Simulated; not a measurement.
**AgGaS2 (I-42d, No. 122, 8 atoms in the cell; start mp-556916)**

Method: dielectric-dependent PBEsol hybrid (plane waves, PAW).

Settings: plane-wave cutoff 460 eV, 4×4×4 k mesh, Fermi–Dirac smearing 0.01 eV, no spin polarisation, scalar-relativistic PAW data made under PBE.

Cell (relaxed with PBEsol):

```xyz
8
Lattice="3.9963 -3.9965 -0.0319 3.9963 3.9965 -0.0319 -3.9544 0.0000 5.2815" Properties=species:S:1:pos:R:3 pbc="T T T"
Ga     3.9276    -0.9992     0.0016
Ga     1.9504     0.9992     2.6423
Ag     3.9277     2.9973     0.0014
Ag     1.9505    -2.9973     2.6421
S      2.0667    -0.8722     1.3289
S      0.0895     0.8722     3.9696
S      3.8323     1.1259     3.9398
S      5.8095    -1.1259     1.2990
```

* **band gap**: 1.85 eV (on the SCF k mesh)

Note: cell and atoms aren't relaxed at this level (largest force component 0.13 eV/Å, pressure -0.3 GPa).

Spin–orbit coupling is not included.

Computed values are for the static lattice.

The result took very roughly 7 core-minutes.

A start named mp-… is a Materials Project structure, which need not be a measured phase.
